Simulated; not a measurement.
wurtzite CdS, (0001) cell, strained to CdSe -3.0% (held in plane at the lattice of CdSe strained by -3 %): strain +1.31 and +1.31 % in plane, -1.09 % along the normal after relaxing.

```xyz
4
Lattice="4.2513 0.0000 0.0000 -2.1257 3.6817 0.0000 0.0000 0.0000 6.7543" Properties=species:S:1:pos:R:3 pbc="T T T"
Cd     0.0000     2.4545    -0.0192
S      0.0000     2.4545     2.5588
Cd     2.1257     1.2272     3.3580
S      2.1257     1.2272     5.9360
```

Methods: PBE (plane waves to 420 eV, PAW); r2SCAN (plane waves to 500 eV, PAW); PBE with spin-orbit coupling (plane waves to 420 eV, PAW); HSE06 (plane waves to 420 eV, PAW); HSE06 with spin-orbit coupling (plane waves to 420 eV, PAW). Geometries and values that name no level are of the first. Values not marked SOC have no spin–orbit coupling; PBE gaps are too small against experiment. Its k-point mesh 9×9×5, Fermi–Dirac width 0.01 eV. HSE06 ran on meshes of its own (6×6×3); its edges and gaps are taken over the mesh and over extra points off it, mostly where PBE has its edges.

All levels ran on one geometry.

```csv
level,mesh,gap (eV),valence edge over the mean potential (eV),conduction edge (eV)
PBE,9×9×5,1.08,0.78,1.86
r2SCAN,9×9×5,1.54,0.51,2.05
HSE06,6×6×3,[?],[?],[?]
PBE+SOC,9×9×5,1.07,0.79,1.86
HSE06+SOC,6×6×3,[?],[?],[?]
```

Question: Complete the blanks.

Answer: 
- HSE06, gap (eV): 2.08
- HSE06, valence edge over the mean potential (eV): 0.14
- HSE06, conduction edge (eV): 2.22
- HSE06+SOC, gap (eV): 2.06
- HSE06+SOC, valence edge over the mean potential (eV): 0.16
- HSE06+SOC, conduction edge (eV): 2.22
